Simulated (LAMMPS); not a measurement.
Consider CuAu, 4312 atoms, at 1080 K and 0 GPa, started as the L1_0 crystal in molecular dynamics. With this potential the crystal left L1_0 and became B2 (CsCl type), to which the curves below belong.

Level of theory: classical MD, pair style eam, the elements' _u3.eam files (universal-3 set of Foiles, Baskes and Daw), run in LAMMPS.

| r (Å) | g(r), Au-Cu | g(r), Cu-Cu | g(r), Au-Au |
|---|---|---|---|
| 2.020 | 0.000 | 0.000 | 0.000 |
| 2.060 | 0.000 | 0.001 | 0.000 |
| 2.100 | 0.005 | 0.001 | 0.000 |
| 2.140 | 0.019 | 0.000 | 0.000 |
| 2.180 | 0.048 | 0.006 | 0.000 |
| 2.220 | 0.125 | 0.016 | 0.001 |
| 2.260 | 0.280 | 0.032 | 0.000 |
| 2.300 | 0.583 | 0.068 | 0.001 |
| 2.340 | 1.01 | 0.097 | 0.005 |
| 2.380 | 1.62 | 0.167 | 0.009 |
| 2.420 | 2.31 | 0.248 | 0.031 |
| 2.460 | 3.06 | 0.360 | 0.066 |
| 2.500 | 3.80 | 0.478 | 0.101 |
| 2.540 | 4.48 | 0.602 | 0.200 |
| 2.580 | 4.86 | 0.720 | 0.321 |
| 2.620 | 5.06 | 0.873 | 0.448 |
| 2.660 | 5.09 | 0.998 | 0.659 |
| 2.700 | 4.89 | 1.15 | 0.862 |
| 2.740 | 4.58 | 1.27 | 1.11 |
| 2.780 | 4.17 | 1.42 | 1.38 |
| 2.820 | 3.70 | 1.40 | 1.59 |
| 2.860 | 3.13 | 1.50 | 1.83 |
| 2.900 | 2.64 | 1.59 | 1.96 |
| 2.940 | 2.19 | 1.65 | 2.11 |
| 2.980 | 1.80 | 1.69 | 2.19 |
| 3.020 | 1.46 | 1.63 | 2.11 |
| 3.060 | 1.16 | 1.67 | 2.14 |
| 3.100 | 0.900 | 1.65 | 2.07 |
| 3.140 | 0.712 | 1.63 | 1.98 |
| 3.180 | 0.531 | 1.55 | 1.83 |
| 3.220 | 0.405 | 1.48 | 1.73 |
| 3.260 | 0.295 | 1.44 | 1.54 |
| 3.300 | 0.220 | 1.30 | 1.40 |
| 3.340 | 0.164 | 1.20 | 1.29 |
| 3.380 | 0.128 | 1.14 | 1.13 |
| 3.420 | 0.091 | 1.08 | 0.983 |
| 3.460 | 0.068 | 0.977 | 0.848 |
| 3.500 | 0.048 | 0.859 | 0.743 |
| 3.540 | 0.037 | 0.779 | 0.631 |
| 3.580 | 0.023 | 0.710 | 0.543 |
| 3.620 | 0.019 | 0.658 | 0.483 |
| 3.660 | 0.014 | 0.587 | 0.432 |
| 3.700 | 0.008 | 0.560 | 0.399 |
| 3.740 | 0.006 | 0.548 | 0.369 |
| 3.780 | 0.005 | 0.506 | 0.390 |
| 3.820 | 0.004 | 0.530 | 0.416 |
| 3.860 | 0.003 | 0.573 | 0.455 |
| 3.900 | 0.002 | 0.636 | 0.527 |
| 3.940 | 0.001 | 0.712 | 0.628 |
| 3.980 | 0.002 | 0.825 | 0.715 |
| 4.020 | 0.003 | 0.933 | 0.866 |
| 4.060 | 0.004 | 1.07 | 1.00 |
| 4.100 | 0.008 | 1.21 | 1.17 |
| 4.140 | 0.012 | 1.34 | 1.36 |
| 4.180 | 0.018 | 1.46 | 1.50 |
| 4.220 | 0.028 | 1.64 | 1.65 |
| 4.260 | 0.039 | 1.69 | 1.83 |
| 4.300 | 0.060 | 1.77 | 1.93 |
| 4.340 | 0.086 | 1.87 | 2.02 |
| 4.380 | 0.118 | 1.91 | 2.07 |
| 4.420 | 0.168 | 1.96 | 2.10 |
| 4.460 | 0.224 | 1.92 | 2.02 |
| 4.500 | 0.308 | 1.82 | 2.03 |
| 4.540 | 0.408 | 1.75 | 1.87 |
| 4.580 | 0.516 | 1.65 | 1.70 |
| 4.620 | 0.648 | 1.49 | 1.57 |
| 4.660 | 0.808 | 1.38 | 1.39 |
| 4.700 | 0.995 | 1.22 | 1.23 |
| 4.740 | 1.19 | 1.11 | 1.08 |
| 4.780 | 1.39 | 0.955 | 0.925 |
| 4.820 | 1.62 | 0.886 | 0.790 |
| 4.860 | 1.81 | 0.765 | 0.669 |
| 4.900 | 2.04 | 0.709 | 0.605 |
| 4.940 | 2.21 | 0.666 | 0.576 |
| 4.980 | 2.39 | 0.658 | 0.573 |
| 5.020 | 2.51 | 0.670 | 0.576 |
| 5.060 | 2.60 | 0.703 | 0.622 |
| 5.100 | 2.69 | 0.753 | 0.687 |
| 5.140 | 2.75 | 0.825 | 0.739 |
| 5.180 | 2.69 | 0.850 | 0.799 |
| 5.220 | 2.62 | 0.889 | 0.889 |
| 5.260 | 2.54 | 0.918 | 0.952 |
| 5.300 | 2.41 | 0.975 | 0.991 |
| 5.340 | 2.26 | 0.963 | 1.01 |
| 5.380 | 2.05 | 0.961 | 1.01 |
| 5.420 | 1.88 | 0.944 | 1.02 |
| 5.460 | 1.66 | 0.931 | 0.965 |
| 5.500 | 1.46 | 0.903 | 0.929 |
| 5.540 | 1.29 | 0.841 | 0.872 |
| 5.580 | 1.12 | 0.766 | 0.802 |
| 5.620 | 0.954 | 0.714 | 0.724 |
| 5.660 | 0.789 | 0.666 | 0.680 |
| 5.700 | 0.665 | 0.633 | 0.623 |
| 5.740 | 0.544 | 0.581 | 0.555 |
| 5.780 | 0.440 | 0.538 | 0.531 |
| 5.820 | 0.351 | 0.526 | 0.494 |
| 5.860 | 0.301 | 0.491 | 0.460 |
| 5.900 | 0.245 | 0.484 | 0.470 |
| 5.940 | 0.200 | 0.489 | 0.463 |
| 5.980 | 0.192 | 0.488 | 0.462 |
| 6.020 | 0.170 | 0.491 | 0.481 |
| 6.060 | 0.178 | 0.510 | 0.499 |
| 6.100 | 0.191 | 0.522 | 0.517 |

Main features:
- state found: crystal, B2 (CsCl type) instead of the starting L1_0; no diffusion seen in 30 ps
- first peak of g(r), Au-Cu: 2.64 Å, height 5.1
- coordination number of Au by Cu: 8.0 (counted to 3.94 Å)
- coordination number of Cu by Au: 8.0 (counted to 3.94 Å)
- first peak of g(r), Cu-Cu: 2.99 Å, height 1.7

Caution: the B2 form is what this potential gives; in nature CuAu at this temperature is a disordered fcc solid solution. Caution: a run this short can hold a crystal over, or a liquid under, the potential's melting point.
